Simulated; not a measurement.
## InP: response to strain

The parent structure is InP in the zinc blende structure (space group F-43m, No. 216; a = 5.8784 Å). Axes: x, y, z lie along the cube axes.

Strains are applied to the cell and any free atomic positions relax.

All numbers come from an electronic-structure code, PBEsol, PAW, cutoff 420 eV, without spin-orbit coupling.

Notes on the quantities. pressure: mean of the normal stresses, compression positive.

```csv
case,electron mass,band gap,pressure,volume per atom
base,0.046 mₑ (at Γ),0.57 eV,0.00 GPa,25.39 Å³
uniaxial strain ε_zz = −3.00 %,"0.052 mₑ along z, 0.059 mₑ across (at Γ)",0.64 eV,2.15 GPa,24.63 Å³
uniaxial strain ε_zz = −2.50 %,(withheld),(withheld),(withheld),24.76 Å³
uniaxial strain ε_zz = −2.00 %,"0.050 mₑ along z, 0.055 mₑ across (at Γ)",0.61 eV,1.40 GPa,24.88 Å³
uniaxial strain ε_zz = −1.50 %,"0.048 mₑ along z, 0.052 mₑ across (at Γ)",0.60 eV,1.04 GPa,25.01 Å³
uniaxial strain ε_zz = −1.00 %,"0.048 mₑ along z, 0.050 mₑ across (at Γ)",0.59 eV,0.68 GPa,25.14 Å³
uniaxial strain ε_zz = +1.00 %,"0.044 mₑ along z, 0.041 mₑ across (at Γ)",0.50 eV,-0.65 GPa,25.65 Å³
uniaxial strain ε_zz = +1.50 %,"0.043 mₑ along z, 0.038 mₑ across (at Γ)",0.46 eV,-0.97 GPa,25.77 Å³
uniaxial strain ε_zz = +2.00 %,"0.041 mₑ along z, 0.036 mₑ across (at Γ)",0.43 eV,-1.27 GPa,25.90 Å³
uniaxial strain ε_zz = +2.50 %,"0.040 mₑ along z, 0.033 mₑ across (at Γ)",0.39 eV,-1.57 GPa,26.03 Å³
```

### Question
Fill in the withheld entries from the trend.

### Answer

- uniaxial strain ε_zz = −2.50 %, electron mass: 0.051 mₑ along z, 0.057 mₑ across (at Γ)
- uniaxial strain ε_zz = −2.50 %, band gap: 0.62 eV
- uniaxial strain ε_zz = −2.50 %, pressure: 1.77 GPa

Masses are band curvatures over ±0.01 Å⁻¹ around the edge. No phonon test of stability was made.
